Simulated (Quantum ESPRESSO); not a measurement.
## Converging the plane-wave cutoff: AlN (R3m, 2 atoms in the cell)

```xyz
2
Lattice="0.0000 2.2010 2.2010 2.2010 0.0000 2.2010 2.2010 2.2010 0.0000" Properties=species:S:1:pos:R:3 pbc="T T T"
Al     0.0289     0.0289     0.0289
N      1.1005     1.1005     1.1005
```

Method: PBEsol, PseudoDojo standard norm-conserving (PBESOL) pseudopotentials (plane waves; Quantum ESPRESSO).

Base settings: ecutwfc = 85 Ry; occupations = smearing; smearing = fd; degauss = 0.0036749 Ry; potentials = {Al: Al.upf, N: N.upf}; K_POINTS = automatic 7 7 7 0 0 0; conv_thr = 1e-09 Ry; mixing_beta = 0.5.

The second cell is the first with its lattice scaled by 0.98.

The mesh stays at the base's, so the ladder's end is converged at best in this setting alone.

Only quantities that move along the ladder and can be compared are tabulated.

The count of work is k-points × plane waves × bands × iterations; it is no time. 

The starting cell has typed, rounded lattice constants, without a prior relaxation at this level. Its lattice was rescaled by up to half a per cent. One atom was moved a little off its site on purpose. In the base run, with a pressure of about -3 GPa the cell is away from its equilibrium volume at this level.

Steps (ecutwfc): 30 Ry; 34 Ry; 38 Ry; 42 Ry; 47 Ry; 51 Ry; 59 Ry; 68 Ry; 76 Ry; 85 Ry; 94 Ry; 102 Ry; 115 Ry; 128 Ry; 149 Ry; 170 Ry; 204 Ry.

Question: What is the coarsest ecutwfc that holds the pressure within 0.5 GPa of the last step, with all finer ones?

Answer: 76 Ry, at 0.23 of the last step's count of work; the step before is off by 0.92 GPa.

Question: What is the coarsest ecutwfc that holds the free energy within 5 meV/atom of the last step, with all finer ones?

Answer: 76 Ry, at 0.23 of the last step's count of work; the step before is off by 7.3 meV/atom.

Question: What is the coarsest ecutwfc that holds the energy of the compressed cell less the first within 1 meV/atom of the last step, with all finer ones?

Answer: 51 Ry, at 0.13 of the last step's count of work; the step before is off by 1.5 meV/atom.

```tsv
ecutwfc	free energy less the last step's (meV/atom)	energy of the compressed cell less the first (meV/atom)	pressure (GPa)	largest difference of a force vector from the last step's (eV/Å)	gap on the mesh (eV)	count of work / last
30 Ry	2037.68	41.03	-62.40	0.081	3.331	0.052
34 Ry	1302.11	25.39	-50.29	0.046	3.470	0.067
38 Ry	829.22	6.58	-39.47	0.018	3.311	0.073
42 Ry	512.31	12.93	-29.80	0.009	3.358	0.085
47 Ry	260.15	13.57	-19.83	0.002	3.366	0.11
51 Ry	144.24	12.61	-14.02	0.002	3.401	0.13
59 Ry	39.83	12.72	-7.11	0.002	3.394	0.16
68 Ry	7.27	12.21	-3.97	0.001	3.400	0.19
76 Ry	1.89	12.18	-3.19	0.000	3.399	0.23
85 Ry	1.22	12.17	-3.02	0.000	3.399	0.27
94 Ry	1.18	12.17	-3.02	0.000	3.399	0.31
102 Ry	1.02	12.16	-3.04	0.000	3.399	0.36
115 Ry	0.79	12.14	-3.03	0.000	3.399	0.42
128 Ry	0.71	12.13	-3.03	0.000	3.399	0.50
149 Ry	0.50	12.11	-3.05	0.000	3.399	0.63
170 Ry	0.18	12.07	-3.06	0.000	3.399	0.76
204 Ry	0.00	12.05	-3.05	0.000	3.399	1.0
```

The energy difference between the two cells stays within 1 meV/atom of the last step's from 51 Ry on, the total only from 115 Ry on: much of the error is common to both cells and cancels.

At the lowest cutoff the pressure lies 59.3 GPa under the last step's, the usual sign of Pulay stress in an incomplete plane-wave basis.
